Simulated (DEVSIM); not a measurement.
System: Ti/Ta2O5/p-Ge capacitor, at 300 K.

| layer (left to right) | material | thickness (nm) | Na (cm⁻³) |
|---|---|---|---|
| 1 | Ta2O5 | 11.0 | - |
| 2 | Ge | 9300 | 4.1e15 |

Metal gate on the left, work function 4.33 eV. Fixed charge at the semiconductor interface 2.6e10 cm⁻² (in units of +e); interface traps 3.8e10 cm⁻² eV⁻¹, uniform in energy, neutral level at 0.7 of the gap above the valence band.

This is a model device: material constants are rounded textbook-type values typed into the input, and sizes, dopings and lifetimes were drawn at random. Values at 300 K.

```tsv
parameter	Ta2O5	Ge
gap (eV)	4.4	0.664
affinity (eV)	3.3	4
permittivity	24	16
Nc (cm⁻³)	-	1.04e19
Nv (cm⁻³)	-	6e18
```

Model (solved in DEVSIM): 1D Poisson equation in equilibrium, Boltzmann statistics, complete ionisation; no quantum confinement or tunnelling. Metal contacts follow the ideal Schottky-Mott rule: no Fermi-level pinning, no interface dipoles.

The interface trap density was swept, all else fixed.

```
interface trap density (cm^-2 eV^-1)  flat-band voltage (V)  minimum of the low-frequency capacitance (μF/cm²)
------------------------------------  ---------------------  -------------------------------------------------
0                                                     -0.15                                             0.0537
1e10                                                  -0.15                                             0.0552
3.8e10                                                -0.15                                             0.0594
1e11                                                  -0.15                                             0.0686
3e11                                                  -0.15                                             0.0979
1e12                                                  -0.17                                              0.193
2e12                                                  -0.19                                              0.314
```

From the first row to the last the flat-band voltage goes from -0.15 to -0.19. From the first row to the last the minimum of the low-frequency capacitance goes from 0.0537 to 0.314.
